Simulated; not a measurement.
# Element substitutions in Ti2AlN

Take Ti2AlN (space group P6_3/mmc, No. 194; a = 2.964 Å, c = 13.534 Å; a cell from a computed database, its experimental status unchecked) as the base.

Each row replaces one element on all its sites; cell and atoms are relaxed.

Level of theory: PBEsol, PAW, 420 eV (without spin-orbit coupling).

Candidates:
(a) Al → B
(b) N → C
(c) Al → Sb

For the base:

| Item | Value |
|---|---|
| Lattice parameter a | 2.964 Å |

**Question.** Order them by lattice parameter a, lowest first.

**Answer.** (a) Al → B (2.949 Å), (b) N → C (3.037 Å), (c) Al → Sb (3.218 Å)

Stability against distortions was not tested. As relaxed here, Ti2BN and Ti2SbN are hypothetical phases, not in the database extracts checked. For Ti2AlC in this form, whether it has been made was not checked. All final runs are without spin polarisation. Ti2BN changed shape or symmetry markedly on relaxing and may have left the parent's structure type.
